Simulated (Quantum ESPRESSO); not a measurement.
## Quick settings and what they miss: a (001) slab of La (cut from a parent of space group no. 194; 4 atoms in the cell)

Self-consistent single point.

```
CELL_PARAMETERS angstrom
      3.76095     0.00000     0.00000
     -1.88048     3.25708     0.00000
      0.00000     0.00000    23.15930
ATOMIC_POSITIONS crystal
  La 0.32580 0.66800 0.30142
  La 0.66717 0.33553 0.43401
  La 0.32556 0.66391 0.56612
  La 0.68147 0.33257 0.69845
```

Computed with PBE, GBRV 1.5 ultrasoft (PBE) pseudopotentials (plane waves; Quantum ESPRESSO).

Base settings: ecutwfc = 40 Ry; ecutrho = 200 Ry; occupations = smearing; smearing = methfessel-paxton; degauss = 0.0036749 Ry; potentials = {La: la_pbe_v1.uspp.F.UPF}; K_POINTS = automatic 7 7 1 0 0 0; conv_thr = 1e-11 Ry; mixing_beta = 0.5.

Tight run (finer mesh or higher cutoff; not a proven limit): ecutwfc: 40 Ry → 56 Ry; ecutrho: 200 Ry → 280 Ry; conv_thr: 1e-11 Ry → 7.3e-11 Ry; K_POINTS: automatic 7 7 1 0 0 0 → automatic 10 10 1 0 0 0. It gave Fermi level (on the code's own zero) 4.54 eV; pressure averaged over the cell with its vacuum -0.57 GPa; largest force (vector length) 0.296 eV/Å.

Quick runs, as changes from the base:
- A: the base itself
- B: ecutwfc: 40 Ry → 32 Ry; ecutrho: 200 Ry → 160 Ry; conv_thr: 1e-11 Ry → 7.3e-05 Ry; K_POINTS: automatic 7 7 1 0 0 0 → automatic 2 2 1 0 0 0
- C: ecutwfc: 40 Ry → 28 Ry; ecutrho: 200 Ry → 140 Ry; conv_thr: 1e-11 Ry → 7.3e-05 Ry; pseudopotentials: {La: la_pbe_v1.uspp.F.UPF} → {La: la_lda_v1.uspp.F.UPF}; K_POINTS: automatic 7 7 1 0 0 0 → automatic 8 8 1 0 0 0 [LDA (PZ)]
- D: ecutwfc: 40 Ry → 20 Ry; ecutrho: 200 Ry → 100 Ry; conv_thr: 1e-11 Ry → 7.3e-05 Ry; K_POINTS: automatic 7 7 1 0 0 0 → automatic 8 8 1 0 0 0
- E: ecutwfc: 40 Ry → 28 Ry; ecutrho: 200 Ry → 140 Ry; smearing: methfessel-paxton → gaussian; degauss: 0.0036749 Ry → 0.0147 Ry; conv_thr: 1e-11 Ry → 7.3e-06 Ry; K_POINTS: automatic 7 7 1 0 0 0 → automatic 4 4 1 0 0 0
- F: ecutwfc: 40 Ry → 20 Ry; ecutrho: 200 Ry → 100 Ry; K_POINTS: automatic 7 7 1 0 0 0 → automatic 2 2 1 0 0 0

Energies are extrapolated to zero smearing width, which holds to low order in the width alone (under cold and Methfessel-Paxton smearing the free energy itself is taken).

Dashes: energy of C, another energy zero.

† marks runs with another functional, U, potentials or spin treatment: their distance from the tight run is not a convergence error alone.

The count of work is k-points × plane waves × bands × iterations; it is no time. Core times come from one kind of shared machine and are given to one figure; runs under 30 s give none.

The starting cell was generated: these elements placed on a structure prototype, without a prior relaxation; it need not be a known phase or ordering of this composition. The slab is cut from that crystal, and its faces are unrelaxed. Its atoms were displaced at random.

```
run  energy less tight (meV/atom)  largest miss in a force vector (eV/Å)  count of work / tight  core time / tight (rough)
---  ----------------------------  -------------------------------------  ---------------------  -------------------------
A                             0.1                                  0.116                   0.35                        0.4
B                         -1192.9                                  0.219                  0.013                       0.04
C†                              –                                  0.340                   0.17                        0.2
D                            29.0                                  0.071                   0.11                        0.1
E                            77.2                                  0.087                  0.057                       0.08
F                         -1171.6                                  0.262                  0.013                       0.04
```

Among the runs at the tight run's level, the energy misses run from 0.1 to 1192.9 meV/atom in size. The forces are less settled: A agrees in energy to 0.1 meV/atom, yet its forces differ by up to 0.116 eV/Å, where the tight run's largest force is 0.296 eV/Å. The tight run's forces may themselves still shift with a finer k-mesh, so the order of the force misses doesn't rank the settings.
